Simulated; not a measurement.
System: K2PtC2 (P-3m1, No. 164, 5 atoms in the cell; start mp-976876). Method: PBEsol (plane waves, PAW).

Run with plane-wave cutoff 500 eV, 12×12×8 k mesh (along the axes of the cell as run), Fermi–Dirac smearing 0.05 eV, scalar-relativistic PAW data made under PBE.

Cell (relaxed at this level):

Space group P-3m1 (No. 164); a = b = 5.099 Å, c = 5.189 Å, α = β = 90.00°, γ = 120.00°

```csv
atom,site,symmetry,x,y,z
K,2d,3m.,0.6667,0.3333,0.2254
Pt,1b,-3m.,0.0000,0.0000,0.5000
C,2c,3m.,0.0000,0.0000,0.1227
```

### Question
Estimate the band gap that the calculation returns.

### Answer

* **band gap**: 0.87 eV (on the SCF k mesh)

Note: the relaxation could not lower the start's symmetry, so the cell can be a saddle point above a distorted one.

Spin–orbit coupling is not included; with these elements it can move the gap by several tenths of an eV or more.

The computed numbers hold no vibrational or temperature effects.

Computing time: very roughly 2.4 core-minutes.

A start named mp-… is a Materials Project structure, which need not be a measured phase.
